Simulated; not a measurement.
```
Pd28B9N9
1.0
    7.52646     0.00000     0.00000
   -3.76323     6.51810     0.00000
    0.00000     0.00000    27.83800
B N Pd
9 9 28
Direct
  0.11121   0.22237   0.33073
  0.11163   0.55594   0.33041
  0.11117   0.88879   0.33073
  0.44404   0.22188   0.33212
  0.44406   0.55569   0.33041
  0.44431   0.88837   0.33041
  0.77812   0.22216   0.33212
  0.77784   0.55596   0.33212
  0.77763   0.88883   0.33073
  0.22224   0.11101   0.33005
  0.22215   0.44456   0.32898
  0.22242   0.77785   0.32898
  0.55571   0.11089   0.33157
  0.55518   0.44429   0.33157
  0.55544   0.77758   0.32898
  0.88899   0.11123   0.33005
  0.88911   0.44482   0.33157
  0.88877   0.77776   0.33005
  0.33333   0.66667   0.43402
  0.18939   0.95177   0.43338
  0.47611   0.38100   0.43262
  0.76238   0.81061   0.43338
  0.61900   0.09511   0.43262
  0.90489   0.52389   0.43262
  0.04823   0.23762   0.43338
  0.09446   0.47599   0.51243
  0.95299   0.76115   0.51222
  0.23885   0.19184   0.51222
  0.52401   0.61846   0.51243
  0.38154   0.90554   0.51243
  0.66667   0.33333   0.51211
  0.80816   0.04701   0.51222
  0.14286   0.71429   0.58976
  0.00000   0.00000   0.58942
  0.28571   0.42857   0.58976
  0.57143   0.85714   0.58976
  0.42857   0.14286   0.58960
  0.71429   0.57143   0.58960
  0.85714   0.28571   0.58960
  0.33333   0.66667   0.66883
  0.19048   0.95238   0.66868
  0.47619   0.38095   0.66874
  0.76190   0.80952   0.66868
  0.61905   0.09524   0.66874
  0.90476   0.52381   0.66874
  0.04762   0.23810   0.66868
```

Calculation: PBE+D3(BJ) (plane waves to 420 eV, PAW). Spin–orbit coupling is left out. Its k-point mesh 5×5×1, Fermi–Dirac width 0.05 eV. A dipole correction is on.

Task: Name the layers and their stacking, and give its binding and band alignment.

Result: Pd-slab (√7×√7) on hBN (3×3), twisted by 139.1° (the planes next to the gap being B/N below and Pd above; layers strained to one cell); the local minimum reached from a spacing of 3.1 Å, and another start can end elsewhere.
The step of the vacuum level across the stack (top less bottom) is +0.99 eV, the in-plane strain of Pd-slab against the same thin slab relaxed alone comes out as +5.2 % and the interaction energy of the frozen layers is -38.8 meV/Å². The end of the close start of the same cell comes out as spacing 2.82 Å, energy 0.0 meV/Å² against this one, the interaction energy without the D3 term at this geometry is +4.3 meV/Å² and the work functions of the lower and upper faces is 4.18 and 5.17 eV. The electron and hole barriers of hBN, by shifting the isolated sheet's edges rigidly with the potential inside it comes out as 2.87 and 1.80 eV, the work function of the free Pd-slab face is 5.18 eV and the electron barrier by the Schottky–Mott rule, from the layers frozen as in the stack is 4.13 eV.
